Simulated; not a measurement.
Density of states of CdI₂ (P-3m1, 12 atoms in the cell).

```
CELL_PARAMETERS angstrom
      4.35052     0.00000     0.00000
     -2.17526     3.76766     0.00000
      0.00000     0.00000    29.54359
ATOMIC_POSITIONS crystal
  Cd 0.00000 0.00000 0.00000
  Cd 0.66667 0.33333 0.74995
  Cd 0.33333 0.66667 0.25005
  Cd 0.00000 0.00000 0.50000
  I  0.00000 0.00000 0.30917
  I  0.00000 0.00000 0.69083
  I  0.66667 0.33333 0.44110
  I  0.33333 0.66667 0.55890
  I  0.33333 0.66667 0.80913
  I  0.66667 0.33333 0.19087
  I  0.66667 0.33333 0.94110
  I  0.33333 0.66667 0.05890
```

Method of the run: revPBE, PAW files made with PBE (plane waves).

SCF settings: basis.ecutwfc = 30.9 Ry; kpoints.mp_grid.grid = 5 5 1; hamiltonian.xc = revpbe; hamiltonian.pseudopotentials = {kind: paw} (the program's default PAW files); scf.occupations.method = fermi_dirac; scf.occupations.width = 0.0015 Ry. Keys of the DOS step: output.dos.nscf_kmesh.grid = 8 8 2.

The starting cell comes from a database of computed structures (which also holds hypothetical and non-ambient phases and stackings), without a prior relaxation at this level. Its lattice was rescaled by a random factor within 2.5 % of one. Spin-orbit coupling is off.

Total DOS (both spins), as means of the tabulated values in each energy bin; the zero is the program's Fermi level or highest filled level, and the curve is cut to this window:

```
E (eV) | states/eV/cell
    -7.80 |  0.00
    -7.40 |  0.00
    -7.00 |  0.00
    -6.60 |  0.00
    -6.20 |  0.00
    -5.80 |  0.00
    -5.40 |  0.00
    -5.00 |  0.00
    -4.60 | ############### 12.9
    -4.20 | ######### 7.09
    -3.80 | ### 2.81
    -3.40 | ############ 9.88
    -3.00 | ########### 8.87
    -2.60 | ####################### 19.4
    -2.20 | ############### 12.7
    -1.80 | ########################## 21.3
    -1.40 | ############################## 25.0
    -1.00 |  0.00
    -0.60 |  0.00
    -0.20 |  0.00
     0.20 |  0.00
     0.60 |  0.00
     1.00 |  0.00
     1.40 | ##### 4.39
     1.80 | ################ 13.7
     2.20 | ## 1.87
     2.60 |  0.00
     3.00 |  0.00
     3.40 |  0.10
```

The gap on the SCF mesh is 2.48 eV.

Keys are those of the program.
